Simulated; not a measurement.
A bare W wire along [111], 37 atoms a period, relaxed period 2.707 Å, atoms relaxed at each strain.

```tsv
strain	energy (meV a period)	axial force (nN)
-0.015	+179.5	-14.58
+0.015	+157.2	+12.03
```

These are PBE (plane waves to 420 eV, PAW) values and carry that method's errors. Mesh 1×1×22. No spin polarisation, so a magnetic state wasn't tested. Periodic along z alone, with about 11 Å of vacuum beside it. An idealised model, cut from the bulk lattice. Only distortions within the start's symmetry and period were free. Values not marked SOC lack spin–orbit coupling. Buckling under compression is shut out by symmetry and the short period. Energies are free energies at a Fermi–Dirac width of 0.05 eV, from the unstrained cell.

Largest distance between nuclei across the axis 15.2 Å.

Problem. Work out the axial stiffness dF/dε in two ways, and what it means for a modulus.

Solution. From the forces: (+12.03 − (-14.58))/0.030 = 887 nN. From the energies: (E₊ + E₋)/(ε² c) = 0.3367 eV/(0.015² × 2.707 Å) = 552.8 eV/Å = 886 nN. The two agree to within 1 %. A modulus needs an area, which is a convention at this size: a disc as wide as the nuclei (15.2 Å) gives 489 GPa, one 2.5 Å wider 360 GPa.
